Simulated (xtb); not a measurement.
xtb 6.7.1, GFN2-xTB: Fe(k2OAc)(nacnac) (CC1=CC(C)=[N](C)->[Fe]2([O]C(C)=[O]->2)[N]1C), charge 0, multiplicity 5, 30 atoms. The geometry is a generated start, not checked to be a minimum at this level.

| Quantity | Result |
|---|---|
| run flags | --grad |
| method | GFN2-xTB |
| --acc | 1 (default) |
| --etemp (K) | 300 (default) |
| basis functions | 78 |
| valence electrons | 82 |

```xyz
30

Fe     0.3528    -0.7695     0.6877
C      3.3758    -2.7577     2.6536
C      2.2593    -2.0297     1.9311
O      1.0623    -2.3272     2.1856
O      2.5437    -1.1513     1.0744
H      4.2436    -2.1108     2.7415
H      3.0322    -3.0814     3.6318
H      3.6523    -3.6354     2.0725
C     -1.6781    -0.0985    -3.2628
C     -1.1418     0.1300    -1.8687
C     -1.4209     1.3749    -1.2897
C     -1.0719     1.8792    -0.0304
C     -1.4938     3.2998     0.2665
N     -0.4270     1.1804     0.8759
C     -0.1150     1.7806     2.1550
N     -0.4427    -0.8056    -1.2683
C     -0.1723    -2.0506    -1.9549
H     -2.3048     0.7282    -3.5826
H     -0.8533    -0.2031    -3.9677
H     -2.2660    -1.0150    -3.2991
H     -1.9828     2.0536    -1.9140
H     -1.9550     3.7623    -0.6003
H     -2.2082     3.3135     1.0897
H     -0.6318     3.8963     0.5624
H      0.3713     1.0260     2.7797
H      0.5697     2.6300     2.0411
H     -1.0172     2.1327     2.6716
H      0.3831    -1.8826    -2.8844
H     -1.0968    -2.5871    -2.1984
H      0.4331    -2.6816    -1.2987
```

Charge 0 and multiplicity 5 are set for this test and not shown to be the ground state. GFN-xTB has no spin term: --uhf 4 sets the occupations alone.

One run each on 1 thread. Values of broydamp tried: 0.02, 0.05, 0.1, 0.2, 0.4 (default), 0.6, 0.8, 1.

How does the count of SCC iterations change with broydamp, and where is it least?

Fewest SCC iterations, within one of each other: 0.2 with 16, 0.4 (default) with 15. The count rises to 28 at 0.02. All converge to one solution.

| broydamp | SCC iterations | end |
|---|---|---|
| 0.02 | 28 | same solution |
| 0.05 | 25 | same solution |
| 0.1 | 18 | same solution |
| 0.2 | 16 | same solution |
| 0.4 (default) | 15 | same solution |
| 0.6 | 17 | same solution |
| 0.8 | 18 | same solution |
| 1 | 20 | same solution |
